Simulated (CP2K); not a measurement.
A self-consistent single point of CaPdF₆ (R-3, 8 atoms in the cell) with CP2K.

Computed with CP2K 2026.2 with LDA (Pade form), GPW, DZVP-MOLOPT-SR-GTH basis, GTH-PADE potentials (GTH_POTENTIALS).

```
CaPdF6
1.0
    5.72186     0.00000     0.00000
    3.41229     4.59303     0.00000
    3.41229     1.71584     4.26049
Ca Pd F
1 1 6
Cartesian
  6.27322   3.15443   2.13025
  0.00000   0.00000   0.00000
  5.08525   1.63441   3.33060
  7.46119   4.67446   0.92989
  6.00272   1.87546   0.27185
  6.54372   4.43341   3.98864
  4.34461   4.25028   1.63812
  8.20183   2.05859   2.62238
```

Reference input (self-consistent single point, DFT PBEsol, GPW, DZVP-MOLOPT-SR-GTH basis, GTH-PBE potentials (GTH_POTENTIALS)): CUTOFF = 550 Ry; REL_CUTOFF = 40 Ry; SMEAR/METHOD = FERMI_DIRAC; ELECTRONIC_TEMPERATURE = 580.23 K; KPOINTS/SCHEME = MONKHORST-PACK 4 4 4; GAMMA_CENTERED = T; XC_FUNCTIONAL = PBE:PBESOL; Ca/BASIS_SET = DZVP-MOLOPT-SR-GTH; Ca/POTENTIAL = GTH-PBE-q10; Pd/BASIS_SET = DZVP-MOLOPT-SR-GTH; Pd/POTENTIAL = GTH-PBE-q18; F/BASIS_SET = DZVP-MOLOPT-SR-GTH. This run's input differs from it in these lines:

```diff
@@ -44,6 +44,3 @@
     &XC
-      &XC_FUNCTIONAL
-        &PBE
-          PARAMETRIZATION PBESOL
-        &END PBE
+      &XC_FUNCTIONAL PADE
       &END XC_FUNCTIONAL
@@ -83,3 +80,3 @@
       BASIS_SET DZVP-MOLOPT-SR-GTH
-      POTENTIAL GTH-PBE-q10
+      POTENTIAL GTH-PADE-q10
     &END KIND
@@ -87,3 +84,3 @@
       BASIS_SET DZVP-MOLOPT-SR-GTH
-      POTENTIAL GTH-PBE-q18
+      POTENTIAL GTH-PADE-q18
     &END KIND
@@ -91,3 +88,3 @@
       BASIS_SET DZVP-MOLOPT-SR-GTH
-      POTENTIAL GTH-PBE-q7
+      POTENTIAL GTH-PADE-q7
     &END KIND
```

Log, with long lists cut:

```
 SCF WAVEFUNCTION OPTIMIZATION

  Step     Update method      Time    Convergence         Total energy    Change
     1 NoMix/Diag. 0.40E+00      -     1.93709619      -309.2010822026 -3.09E+02
     2 Broy./Diag. 0.40E+00      -     0.25315028      -308.1286610064  1.07E+00
     3 Broy./Diag. 0.40E+00      -     0.29854147      -310.6724643543 -2.54E+00
     4 Broy./Diag. 0.40E+00      -     0.05350493      -310.0763694151  5.96E-01
     5 Broy./Diag. 0.40E+00      -     0.14261688      -308.6152130569  1.46E+00
     6 Broy./Diag. 0.40E+00      -     0.06625042      -309.0652667226 -4.50E-01
   [... 11 lines left out ...]
    18 Broy./Diag. 0.40E+00      -     0.00000075      -309.0534951632 -1.25E-05
    19 Broy./Diag. 0.40E+00      -     0.00000065      -309.0534978891 -2.73E-06
    20 Broy./Diag. 0.40E+00      -     0.00000033      -309.0534858521  1.20E-05
    21 Broy./Diag. 0.40E+00      -     0.00000010      -309.0534866704 -8.18E-07
  *** SCF run converged in    21 steps ***

  Overlap energy of the core charge distribution:               0.00000000000138
  Self energy of the core charge distribution:               -674.78206437430413
  Core Hamiltonian energy:                                    177.06771323749183
  Hartree energy:                                             233.37038139976809
  Exchange-correlation energy:                                -44.70951693334425
  Electronic entropic energy:                                  -0.00000000004835
  Fermi energy:                                                 0.07926945872733

  Total energy:                                              -309.05348667043546
  Total energy (extrapolated to T->0):                       -309.05348667041130

                     Mulliken Population Analysis

   [... lines left out ...]

 STRESS| Analytical stress tensor [bar]
 STRESS|                        x                   y                   z
 STRESS|      x       -4.42476440500E+04  -1.29681837692E+03  -8.75563306758E+02
 STRESS|      y       -1.29681837692E+03  -4.23205305077E+04  -4.40289551710E+02
 STRESS|      z       -8.75563306758E+02  -4.40289551710E+02  -4.19657493591E+04
 STRESS| 1/3 Trace                                            -4.28446413056E+04
```

The run converged in 21 iterations. Against the reference run the pressure goes from 1.37 to -4.28 GPa, the largest force goes from 0.119 to 0.248 eV/Å and the gap on the mesh goes from 2.087 to 2.050 eV.

The starting cell comes from a database of computed structures (which also holds hypothetical and non-ambient phases and stackings), without a prior relaxation at this level. Values carry the incompleteness of an atom-centred basis. With a pressure of about -4 GPa the cell is away from its equilibrium volume at this level.

Cost on one core of a shared machine: roughly 40 s.
